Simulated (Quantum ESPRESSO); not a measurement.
Worked example: self-consistent single point of P₂O₅ (Fdd2, 14 atoms in the cell) in Quantum ESPRESSO.

Level of theory: PBEsol, GBRV 1.5 ultrasoft (PBESOL) pseudopotentials (plane waves; Quantum ESPRESSO).

The change in words: lattice scaled by 1.03; ecutwfc: 40 Ry → 24 Ry; ecutrho: 200 Ry → 120 Ry. Reference geometry:
```
CELL_PARAMETERS angstrom
      0.00000     8.15140     2.61922
      4.06412     0.00000     2.61922
      4.06412     8.15140     0.00000
ATOMIC_POSITIONS crystal
  P  0.55189 0.23901 0.59783
  P  0.23901 0.55189 0.61127
  P  0.63873 0.65217 0.01099
  P  0.65217 0.63873 0.69811
  O  0.85142 0.40970 0.25888
  O  0.40970 0.85142 0.48000
  O  0.77000 0.99112 0.84030
  O  0.99112 0.77000 0.39858
  O  0.50017 0.50017 0.99983
  O  0.25017 0.25017 0.74983
  O  0.48969 0.35213 0.78371
  O  0.35213 0.48969 0.37447
  O  0.87553 0.46629 0.89787
  O  0.46629 0.87553 0.76031
```

Reference input (self-consistent single point, DFT, PBEsol, plane waves, GBRV 1.5 ultrasoft (PBESOL) pseudopotentials): ecutwfc = 40 Ry; ecutrho = 200 Ry; occupations = fixed; potentials = {P: p_pbesol_v1.5.uspp.F.UPF, O: o_pbesol_v1.2.uspp.F.UPF}; K_POINTS = automatic 3 3 3 0 0 0; nbnd = 44; conv_thr = 1e-10 Ry. This run's input differs from it in these lines:

```diff
@@ -11,4 +11,4 @@
     ntyp = 2,
-    ecutwfc = 40,
-    ecutrho = 200,
+    ecutwfc = 24,
+    ecutrho = 120,
     occupations = 'fixed',
@@ -23,5 +23,5 @@
 CELL_PARAMETERS bohr
-   0.0000000000    15.4039135323     4.9496084601
-   7.6800737376     0.0000000000     4.9496084601
-   7.6800737376    15.4039135323     0.0000000000
+   0.0000000000    15.8660309382     5.0980974698
+   7.9104767056     0.0000000000     5.0980974698
+   7.9104767056    15.8660309382     0.0000000000
 ATOMIC_POSITIONS crystal
```

The program printed (abridged):

```
     Self-consistent Calculation

     iteration #  1     ecut=    24.00 Ry     beta= 0.70

     total energy              =    -382.75502971 Ry
     estimated scf accuracy    <       2.94877285 Ry

     iteration #  2     ecut=    24.00 Ry     beta= 0.70

     total energy              =    -383.36263173 Ry
     estimated scf accuracy    <       3.66158035 Ry

     iteration #  3     ecut=    24.00 Ry     beta= 0.70

     total energy              =    -384.02502760 Ry
     estimated scf accuracy    <       0.12516924 Ry

   [... 9 blocks of this kind left out ...]

     iteration # 13     ecut=    24.00 Ry     beta= 0.70

     total energy              =    -384.06942763 Ry
     estimated scf accuracy    <          1.0E-09 Ry

     iteration # 14     ecut=    24.00 Ry     beta= 0.70
     End of self-consistent calculation

     highest occupied, lowest unoccupied level (ev):     1.5941    5.9254

!    total energy              =    -384.06942763 Ry
     estimated scf accuracy    <          5.9E-11 Ry

     convergence has been achieved in  14 iterations

     Forces acting on atoms (cartesian axes, Ry/au):

     atom    1 type  1   force =    -0.01959523   -0.00963989    0.04621812
     atom    2 type  1   force =     0.01959523    0.00963989    0.04621812
     atom    3 type  1   force =     0.01959523   -0.00963989    0.04621812
     atom    4 type  1   force =    -0.01959523    0.00963989    0.04621812
     atom    5 type  2   force =     0.03735522    0.01750132   -0.06682103
     atom    6 type  2   force =    -0.03735522   -0.01750132   -0.06682103
   [... lines left out ...]

     Total force =     0.190879     Total SCF correction =     0.000012

          total   stress  (Ry/bohr**3)                   (kbar)     P=     -487.16
  -0.00333114   0.00000000   0.00000000         -490.03        0.00        0.00
  -0.00000000  -0.00323038   0.00000000           -0.00     -475.21        0.00
   0.00000000  -0.00000000  -0.00337340            0.00       -0.00     -496.24

   JOB DONE.
```

The run converged in 14 iterations. Against the reference run the free energy goes up by 704 meV/atom, the pressure goes from 5.35 to -48.72 GPa, the largest force goes from 0.823 to 2.019 eV/Å and the gap on the mesh goes from 5.736 to 4.331 eV. These shifts mix the stretch with the lower cutoffs. 24 Ry is too low for oxygen with these potentials: the incomplete basis raises the energy and adds a spurious negative (Pulay) pressure, so the figures are not the crystal's response to a 3% expansion.

The starting cell comes from a database of computed structures (which also holds hypothetical and non-ambient phases and stackings), without a prior relaxation at this level. For this run, on top of that: lattice scaled by 1.03. The forces above 1 eV/Å were computed at the lowered cutoffs and are not converged, so they can't be put down to the geometry alone.

Cost on one core of a shared machine: roughly 50 s.
